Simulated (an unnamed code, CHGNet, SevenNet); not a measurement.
Tetragonal perovskite PbTiO3, elastic constant C11

Reference value: 237 GPa (measured, room temperature, no zero-point or thermal correction; as tabulated in arXiv:0803.1729).

### Question
What do CHGNet 0.3.0, SevenNet-l3i5, LDA, PBE, PBEsol, r²SCAN, HSE06 give, and how far is each from the reference?

### Answer

```tsv
level (code)	value (GPa)	cell (Å³/atom)	difference (%)
CHGNet 0.3.0 (CHGNet)	125	14.49	-47
SevenNet-l3i5 (SevenNet)	165	14.14	-30
LDA (unnamed code)	286	12.05	+21
PBE (unnamed code)	170	14.10	-28
PBEsol (unnamed code)	239	12.71	+0.8
r²SCAN (unnamed code)	219	13.25	-7.6
HSE06 (unnamed code)	196	13.59	-17.3
```

The reference is not for a static lattice or low temperature, so close values are not ranked against it. Off by more than 25 % (a bound picked here): CHGNet 0.3.0 (-47 %), SevenNet-l3i5 (-30 %), PBE (-28 %).

The measured value isn't corrected to a static lattice, so vibrations enter the comparison. A static lattice is as a rule stiffer than a warm one, by over a tenth in soft solids.  Density-functional levels without +SOC have no spin–orbit coupling. Each level is taken at its own relaxed cell. Cutoffs differ between the levels. The unnamed code's density-functional and Hartree–Fock values are scalar-relativistic unless marked +SOC, with PAW data made under PBE.

Machine-learned potentials (CHGNet 0.3.0, SevenNet-l3i5) are trained on DFT data, which may include these solids.

Differences are worked out from the printed values.

The unnamed code is a first-principles code.
